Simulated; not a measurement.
Given:

```
CELL_PARAMETERS angstrom
      0.00000     2.74075     2.78186
      2.74075     0.00000     2.78186
      2.74075     2.74075     0.00000
ATOMIC_POSITIONS crystal
  Cd 0.00000 0.00000 0.00000
  F  0.25000 0.25000 0.25000
  F  0.75000 0.75000 0.75000
```

No spin polarisation.

Computed with PBE/PAW, no spin-orbit coupling. Γ-centred 10×10×10 mesh, Fermi–Dirac width 0.05 eV.

Q: What stress (xx, yy, zz, yz, xz, xy; compression positive) does the calculation give?

A: (-0.83, -0.83, -2.38, 0.00, 0.00, 0.00) GPa.

Q: What is the computed electron mass?

A: 0.38 mₑ (at Γ).

Q: Predict the smallest direct gap.

A: 3.41 eV.

The cells carry an imposed strain or load. Effective masses come from finite differences of ±0.01 Å⁻¹. Whether these cells are dynamically stable was not tested. The cell was made from CdF2 in the fluorite structure (space group Fm-3m, No. 225) by this change: uniaxial strain ε_zz = +1.50 %.
